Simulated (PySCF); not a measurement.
PySCF 2.14.0, R2SCAN/def2-svp, df: Ga2(mu-Cl)2(F)4 ([F][Ga]([F])[Cl].[F][Ga]([F])[Cl]), 8 atoms. The geometry is a generated start, not checked to be a minimum at this level.

* **task**: energy
* **method**: r2scan
* **basis**: def2-svp
* **two-electron scheme**: density fitting
* **mol.max_memory**: 3000 MB
* **mf.max_cycle**: 100
* **mf.conv_tol**: 1e-09 (default)
* **mf.grids.level**: 3 (default)
* **basis functions**: 156
* **grid points**: 136616

```xyz
8

Ga     1.5758    -0.0019    -0.0079
Ga    -1.5767     0.0010     0.0120
Cl     0.0025     1.6032     0.0360
F      2.6492     0.0111     1.3648
F      2.5755    -0.0181    -1.4327
Cl    -0.0012    -1.6104     0.0314
F     -2.6311    -0.0173     1.4009
F     -2.5940     0.0324    -1.4046
```

With the defaults (mf.DIIS = CDIIS, mf.diis = true, mf.damp = 0, mf.diis_start_cycle = 1, mf.diis_damp = 0, mf.init_guess = minao, mf.diis_space = 8, mf.level_shift = 0) it converges in 13 Fock builds. One run each on 2 threads, 1 BLAS thread, with these changes:
- mf.damp = 0.7, mf.diis_start_cycle = 8
- mf.diis = false
- mf.diis_space = 20
- mf.diis_space = 3
- mf.level_shift = 1 Hartree
- mf.DIIS = ADIIS
- mf.DIIS = EDIIS
- mf.init_guess = atom
- mf.diis_damp = 0.3

Question: Which runs fail or end elsewhere than the default run?

Answer: No convergence: mf.DIIS = EDIIS; mf.diis = false (the run ends without SCF convergence in 100 cycles). The rest reach the solution of the defaults.

```
setting                                 Fock builds             end
--------------------------------------  -----------  --------------
mf.diis_damp = 0.3                               12   same solution
the defaults                                     13   same solution
mf.init_guess = atom                             13   same solution
mf.diis_space = 20                               13   same solution
mf.damp = 0.7, mf.diis_start_cycle = 8           15   same solution
mf.diis_space = 3                                17   same solution
mf.DIIS = ADIIS                                  18   same solution
mf.level_shift = 1 Hartree                       32   same solution
mf.DIIS = EDIIS                                 101  no convergence
mf.diis = false                                 101  no convergence
```
